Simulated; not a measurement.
An input for Si0.75Ge0.25 (zinc blende type, (001) cell of 16 atoms) strained to Ge (held in plane at the lattice of Ge; the alloy is one fixed pattern in a 16-atom cell, repeated, and so ordered):

Input:
```yaml
crystal:
  lattice:
    - [8.155300297, 0.0, 0.0]
    - [0.0, 8.155300297, 0.0]
    - [0.0, 0.0, 5.381500352]
  atoms:
    - { symbol: Si, position: [0.0, 0.0, 0.0] }
    - { symbol: Si, position: [0.0, 0.5, 0.0] }
    - { symbol: Si, position: [0.5, 0.0, 0.0] }
    - { symbol: Si, position: [0.5, 0.5, 0.0] }
    - { symbol: Ge, position: [0.25, 0.0, 0.25] }
    - { symbol: Si, position: [0.25, 0.5, 0.25] }
    - { symbol: Si, position: [0.75, 0.0, 0.25] }
    - { symbol: Ge, position: [0.75, 0.5, 0.25] }
    - { symbol: Si, position: [0.25, 0.25, 0.5] }
    - { symbol: Si, position: [0.25, 0.75, 0.5] }
    - { symbol: Si, position: [0.75, 0.25, 0.5] }
    - { symbol: Ge, position: [0.75, 0.75, 0.5] }
    - { symbol: Ge, position: [0.0, 0.25, 0.75] }
    - { symbol: Si, position: [0.0, 0.75, 0.75] }
    - { symbol: Si, position: [0.5, 0.25, 0.75] }
    - { symbol: Si, position: [0.5, 0.75, 0.75] }
basis:
  ecutwfc: 420
  ecutrho_ratio: 4
  xc_grid: 2
kpoints:
  mp_grid: { grid: [4, 4, 6] }
hamiltonian:
  xc: pbe
  dispersion: none
  pseudopotentials: { kind: paw }
scf:
  n_extra_bands: 12
  occupations: { method: fermi_dirac, width: 0.01 }
output:
  forces: true
  stress: true
  eigenstates:
    kpoints:
      - [0, 0, 0]
      - [0, 0, 0.5]
      - [0.5, 0.5, 0]
      - [0.5, 0, 0]
      - [0, 0.5, 0]
      - [0, 0, 0.15]
      - [0.0, 0.0, 0.0]
      - [0.0, 0.071429, 0.0]
      - [0.0, 0.142857, 0.0]
      - [0.0, 0.214286, 0.0]
      - [0.0, 0.285714, 0.0]
      - [0.0, 0.357143, 0.0]
      - [0.0, 0.428571, 0.0]
      - [0.0, 0.5, 0.0]
      - [0.071429, 0.5, 0.0]
      - [0.142857, 0.5, 0.0]
      - [0.214286, 0.5, 0.0]
      - [0.285714, 0.5, 0.0]
      - [0.357143, 0.5, 0.0]
      - [0.428571, 0.5, 0.0]
      - [0.5, 0.5, 0.0]
      - [0.45, 0.45, 0.0]
      - [0.4, 0.4, 0.0]
      - [0.35, 0.35, 0.0]
      - [0.3, 0.3, 0.0]
      - [0.25, 0.25, 0.0]
      - [0.2, 0.2, 0.0]
      - [0.15, 0.15, 0.0]
      - [0.1, 0.1, 0.0]
      - [0.05, 0.05, 0.0]
      - [0.0, 0.0, 0.0]
      - [0.0, 0.0, 0.041667]
      - [0.0, 0.0, 0.083333]
      - [0.0, 0.0, 0.125]
      - [0.0, 0.0, 0.166667]
      - [0.0, 0.0, 0.208333]
      - [0.0, 0.0, 0.25]
      - [0.0, 0.0, 0.291667]
      - [0.0, 0.0, 0.333333]
      - [0.0, 0.0, 0.375]
      - [0.0, 0.0, 0.416667]
      - [0.0, 0.0, 0.458333]
      - [0.0, 0.0, 0.5]
      - [0.0, 0.071429, 0.5]
      - [0.0, 0.142857, 0.5]
      - [0.0, 0.214286, 0.5]
      - [0.0, 0.285714, 0.5]
      - [0.0, 0.357143, 0.5]
      - [0.0, 0.428571, 0.5]
      - [0.0, 0.5, 0.5]
      - [0.0625, 0.5, 0.5]
      - [0.125, 0.5, 0.5]
      - [0.1875, 0.5, 0.5]
      - [0.25, 0.5, 0.5]
      - [0.3125, 0.5, 0.5]
      - [0.375, 0.5, 0.5]
      - [0.4375, 0.5, 0.5]
      - [0.5, 0.5, 0.5]
      - [0.454545, 0.454545, 0.5]
      - [0.409091, 0.409091, 0.5]
      - [0.363636, 0.363636, 0.5]
      - [0.318182, 0.318182, 0.5]
      - [0.272727, 0.272727, 0.5]
      - [0.227273, 0.227273, 0.5]
      - [0.181818, 0.181818, 0.5]
      - [0.136364, 0.136364, 0.5]
      - [0.090909, 0.090909, 0.5]
      - [0.045455, 0.045455, 0.5]
      - [0.0, 0.0, 0.5]
      - [0.0, 0.5, 0.0]
      - [0.0, 0.5, 0.041667]
      - [0.0, 0.5, 0.083333]
      - [0.0, 0.5, 0.125]
      - [0.0, 0.5, 0.166667]
      - [0.0, 0.5, 0.208333]
      - [0.0, 0.5, 0.25]
      - [0.0, 0.5, 0.291667]
      - [0.0, 0.5, 0.333333]
      - [0.0, 0.5, 0.375]
      - [0.0, 0.5, 0.416667]
      - [0.0, 0.5, 0.458333]
      - [0.0, 0.5, 0.5]
      - [0.5, 0.5, 0.0]
      - [0.5, 0.5, 0.038462]
      - [0.5, 0.5, 0.076923]
      - [0.5, 0.5, 0.115385]
      - [0.5, 0.5, 0.153846]
      - [0.5, 0.5, 0.192308]
      - [0.5, 0.5, 0.230769]
      - [0.5, 0.5, 0.269231]
      - [0.5, 0.5, 0.307692]
      - [0.5, 0.5, 0.346154]
      - [0.5, 0.5, 0.384615]
      - [0.5, 0.5, 0.423077]
      - [0.5, 0.5, 0.461538]
      - [0.5, 0.5, 0.5]
    e_range: [-5.0, 12.0]
    localisation: true
relax:
  f_tol: 0.015
  max_steps: 60
  cell: { fix: [a, b, angles], stress_tol: 0.05 }
```

These are PBE (plane waves to 420 eV, PAW) values and carry that method's errors. No spin–orbit coupling. Its k-point mesh 4×4×6, Fermi–Dirac width 0.01 eV.

Write the closing report of this run, without the band table and long remarks, to eight decimals at most.


```
SCF converged after 4 iterations
Free energy (F): -24808.906199 eV
Harris-Foulkes:  -24808.906199 eV  (|F-HF|=8.73e-11)
Internal energy: -24808.905900 eV  (E = F + TS)
E sigma→0 (E₀):  -24808.906050 eV
Entropy (-TS):   -0.000298 eV (-0.019 meV/atom)
Fermi energy:    6.312728 eV
--- Per-component energies (eV) ---
  E_band       = -655.292337
  E_kinetic    = 911.896197
  E_local      = -12325.791927  (includes V_loc(G=0)·N_el)
  E_nonlocal   = 1980.726413
  E_hartree    = 5434.024477
  E_xc         = -956.255619
  E_vxc        = -808.455087  (∫ρ·V_xc dr)
  E_paw        = -14231.903321  (= ΣΔE_a)
  E_vpaw       = -1281.718017  (= ΣTr[D̂ρ^β])
  E_aug_tail   = 0.001271  (compensation charges beyond the density's cutoff)
  E_ewald      = -5621.603392
  E_smearing   = -0.000298  (= −TS)
  E_closure    = 0.000000  (closes the sum)
  Σ components = -24808.906199   (vs F -24808.906199, Δ=0.00e0)
--- Forces (eV/Å), atoms counted from 1 ---
  atom   1  Si    -0.00070824    -0.00096054    -0.00064932
  atom   2  Si    -0.00020823     0.00081149    -0.00100120
  atom   3  Si     0.00051577    -0.00075985     0.00045328
  atom   4  Si     0.00041748     0.00067109     0.00016928
  atom   5  Ge    -0.00043068     0.00043455    -0.00077885
  atom   6  Si    -0.00054019    -0.00051154    -0.00043302
  atom   7  Si     0.00055201     0.00060498     0.00050275
  atom   8  Ge     0.00042634    -0.00086073     0.00061137
  atom   9  Si     0.00042414     0.00046725     0.00089490
  atom  10  Si    -0.00006762    -0.00022214    -0.00150343
  atom  11  Si    -0.00075899    -0.00011430     0.00211803
  atom  12  Ge    -0.00032989     0.00017716    -0.00046657
  atom  13  Ge     0.00039524    -0.00007870     0.00056504
  atom  14  Si     0.00080107     0.00021156    -0.00189589
  atom  15  Si     0.00011062    -0.00007689     0.00176497
  atom  16  Si    -0.00059887     0.00020670    -0.00035153
  max |Σ_I F_I| component: 1.77e-7 eV/Å
--- Stress (GPa, compression-positive) ---
       -5.593171       0.005765       0.004272
        0.005765      -5.614218      -0.018033
        0.004272      -0.018033      -0.003527
  P = ⅓ Tr σ = -3.7370 GPa (-37.370 kbar)
--- Relaxed structure (4 steps of the walk, 4 accepted, 1 SCFs on fresh bases) ---
  F+E_penalty+E_count = -24808.90619877 eV   max|allowed force component| = 2.118e-3 eV/Å   (the final SCF, on the basis selected at the relaxed cell)
  cell:  # Å, volume = 356.1651 Å³
    - [8.15530030, 0.0, 0.0]
    - [0.0, 8.15530030, 0.0]
    - [0.0, 0.0, 5.35514767]
  atoms:
    - { symbol: Si, position: [-0.00194169, -0.00256939, 0.00147876] }
    - { symbol: Si, position: [0.00419925, 0.50257920, 0.00156944] }
    - { symbol: Si, position: [0.50181927, 0.00040205, -0.00466178] }
    - { symbol: Si, position: [0.49586686, 0.49960635, -0.00458788] }
    - { symbol: Ge, position: [0.25107116, -0.00044268, 0.25147827] }
    - { symbol: Si, position: [0.25118853, 0.50049508, 0.25147140] }
    - { symbol: Si, position: [0.74882829, 0.00248581, 0.24526761] }
    - { symbol: Ge, position: [0.74894492, 0.49738392, 0.24516023] }
    - { symbol: Si, position: [0.25368255, 0.25305245, 0.49850695] }
    - { symbol: Si, position: [0.25066049, 0.74702772, 0.50532764] }
    - { symbol: Si, position: [0.74628764, 0.24694825, 0.49777300] }
    - { symbol: Ge, position: [0.74940635, 0.75307082, 0.50480482] }
    - { symbol: Ge, position: [0.00063062, 0.24999740, 0.74852109] }
    - { symbol: Si, position: [0.00376339, 0.74998111, 0.75544871] }
    - { symbol: Si, position: [0.49931388, 0.24999673, 0.74781199] }
    - { symbol: Si, position: [0.49627849, 0.74998516, 0.75462975] }
```

Cost: roughly 10 core-minutes.
